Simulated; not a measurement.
**Mg2Ge, response to strain**

The parent structure is Mg2Ge in the anti-fluorite structure (space group Fm-3m, No. 225; a = 6.4212 Å). Axes: x, y, z lie along the cube axes.

Strains are applied to the cell and any free atomic positions relax.

Level of theory: PBE, PAW, 420 eV (without spin-orbit coupling).

Notes on the quantities. energy relative to the base: free energy F.

| variant | volume per atom | energy relative to the base | smallest direct gap | band gap |
|---|---|---|---|---|
| base | 22.06 Å³ | 0 meV/atom | 0.95 eV | 0.17 eV |
| isotropic strain −2.96 % | 20.16 Å³ | +30 meV/atom | 1.46 eV | 0.08 eV |
| isotropic strain +0.44 % | 22.36 Å³ | +0.6 meV/atom | 0.88 eV | 0.18 eV |
| isotropic strain +1.44 % | 23.03 Å³ | +6.1 meV/atom | 0.71 eV | 0.20 eV |
| isotropic strain +2.69 % | 23.89 Å³ | … | … | 0.23 eV |
| uniaxial strain ε_xx = −2.40 % | 21.53 Å³ | +4.4 meV/atom | – | zero |
| uniaxial strain ε_xx = +2.00 % | 22.50 Å³ | +2.9 meV/atom | 0.80 eV | 0.13 eV |
| uniaxial strain ε_yy = +0.30 % | 22.13 Å³ | +0.1 meV/atom | 0.93 eV | 0.16 eV |
| uniaxial strain ε_zz = −3.70 % | 21.25 Å³ | +11 meV/atom | – | zero |
| uniaxial strain ε_zz = +0.77 % | 22.23 Å³ | +0.4 meV/atom | 0.89 eV | 0.15 eV |

Q: Fill in the withheld entries from the trend.

A: 
- isotropic strain +2.69 %, energy relative to the base: +20 meV/atom
- isotropic strain +2.69 %, smallest direct gap: 0.52 eV

A case with no gap was solved on a k-mesh chosen for an insulator, which is coarse for it. Whether these cells are dynamically stable was not tested. All final runs are without spin polarisation. The zero or small gap of Mg2Ge can change with the level of theory.
